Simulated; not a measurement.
# Worked sum: energy of one form of HfO2 over another

We look at the energy of one form of HfO2 over another. The value is E(A) − E(B), in meV per atom.

A: HfO2 (fluorite, Fm-3m), 3 atoms in the cell. Conventional cell: a = b = c = 5.098 Å, α = β = γ = 90.00°.

B: HfO2 (P2₁/c), 12 atoms in the cell.
```yaml
crystal:
  lattice:
    - [5.16189, 0.00000, -0.00526]
    - [0.00000, 5.21221, 0.00000]
    - [-0.89318, 0.00000, 5.27783]
  atoms:
    - { symbol: Hf, position: [0.27574, 0.45712, 0.70839] }
    - { symbol: Hf, position: [0.72426, 0.54288, 0.29161] }
    - { symbol: Hf, position: [0.72426, 0.95712, 0.79161] }
    - { symbol: Hf, position: [0.27574, 0.04288, 0.20839] }
    - { symbol: O, position: [0.44918, 0.74282, 0.97664] }
    - { symbol: O, position: [0.55082, 0.25718, 0.02336] }
    - { symbol: O, position: [0.55082, 0.24282, 0.52336] }
    - { symbol: O, position: [0.44918, 0.75718, 0.47664] }
    - { symbol: O, position: [0.06709, 0.32854, 0.34853] }
    - { symbol: O, position: [0.93291, 0.67146, 0.65147] }
    - { symbol: O, position: [0.93291, 0.82854, 0.15147] }
    - { symbol: O, position: [0.06709, 0.17146, 0.84853] }
```

The program with PAW potentials; structures come from PBE relaxations, nuclei static, no net charge. The program runs with its PAW set soft_1. Other levels take these structures. The lattices are those relaxed with PBE, so at other levels the solids can be strained. A dispersion term (D3(BJ), or D4 for r2SCAN) was computed beside these levels and is taken off wherever the name lacks it. Space groups of crystals are read within 0.01 Å. Spin-orbit coupling is left out. No phonons were computed, so the higher form may be unstable once its symmetry is let go.

Total energies of the cells in eV, at zero smearing width. They compare only within one column; the weights balance every element.

```csv
cell,atoms,weight,r2SCAN
A: HfO2 (fluorite),3,+4,-16876.90049
B: HfO2 (P2₁/c),12,−1,-67508.57548
```

r2SCAN: 4 × (-16876.90049) − (-67508.57548) = 0.974 eV; dividing by 12 atoms gives 81 meV/atom.

What follows from the r2SCAN value: Against the thermal energy at 300 K, k_BT = 25.9 meV, the difference of 81.1 meV per atom is 3.1 k_BT. To turn the order at 1000 K, where k_BT = 86.2 meV, the higher one would need 0.94 k_B per atom more entropy.
